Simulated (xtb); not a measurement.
xtb 6.7.1, GFN2-xTB: Ti(OtBu)2(H)2 (CC(C)(C)[O][TiH2][O]C(C)(C)C), 31 atoms. The geometry is a generated start, not checked to be a minimum at this level.

```json
{
  "method": "GFN2-xTB",
  "--acc": "1 (default)",
  "--etemp (K)": "300 (default)",
  "detailed input (--input)": "none: ANC optimiser, Lindh (1995) Hessian, microcycle=20, maxdispl=1.0, hlow=0.01 (default)",
  "basis_functions": "70",
  "valence_electrons": "68"
}
```

Charge 0 and multiplicity 1 are set for this test and not shown to be the ground state.

The structure is relaxed from this start with --opt LEVEL for the levels crude, sloppy, loose, lax, normal, tight, vtight, extreme, once each. Up to the end of the extreme run atoms move by at most 0.96 Å along an axis.

Task: Which level is enough to come within 5 meV of the tightest end point?

Result: normal: 42 cycles against 54, ending 0.097 meV above.

```tsv
level	cycles	energy above the extreme run (meV)	gradient norm (eV/Å)
crude	1	64	0.065
sloppy	1	64	0.065
loose	1	64	0.065
lax	1	64	0.065
normal	42	0.097	0.016
tight	44	0.050	0.0081
vtight	52	under 0.01	0.0036
extreme	54	—	0.0023
```
